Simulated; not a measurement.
We look at the energy of one form of Bi over another. The value is E(A) − E(B), in meV per atom.

A: Bi (C2/m), 2 atoms in the cell; this is a cell whose start was taken from, or built on, an entry of a structure database, and that this text hasn't matched to a measured one, k-point mesh 20×14×14 on the run's own vectors.
```xyz
2
Lattice="-1.2780 0.0000 3.1247 -3.4991 3.1283 0.0156 -3.4991 -3.1283 0.0156" Properties=species:S:1:pos:R:3 pbc="T T T"
Bi    -5.4575     0.0000     0.4598
Bi    -2.8186     0.0000     2.6962
```

B: Bi (R-3m), 2 atoms in the cell, k-point mesh 16×16×16 on the run's own vectors.
```
CELL_PARAMETERS angstrom
     -2.28989     3.96621     0.00000
     -4.57978     0.00000     0.00000
     -2.28989     1.32207     4.06536
ATOMIC_POSITIONS crystal
  Bi 0.23362 0.23362 0.29914
  Bi 0.76638 0.76638 0.70086
```

All numbers come from an electronic-structure code, plane waves with PAW, its PAW set soft_1, cutoff 420 eV, 500 eV for r2SCAN. The structures are at rest with PBE; other levels are single points on them. Neutral cells; Fermi-Dirac smearing of at most 0.10 eV in the solids, energies taken to zero width. The lattices are those relaxed with PBE, so at other levels the solids can be strained, which adds to the spread. A dispersion term (D3(BJ), or D4 for r2SCAN) was computed beside these levels and is taken off wherever the name lacks it. Static lattices, no vibrational contributions. Spin-orbit coupling is left out.

Levels: PBE, LDA, PBEsol, RPBE, r2SCAN, r2SCAN+D4.

Question: Do the levels agree on which is lower?

Answer: Bi (R-3m) (B): PBE (43), LDA (19), PBEsol (17), RPBE (58), r2SCAN (86), r2SCAN+D4 (75) (values in meV/atom; within 4 meV/atom of zero counts as too close to call). The levels shown span 69 meV/atom, from PBEsol (17) to r2SCAN (86).
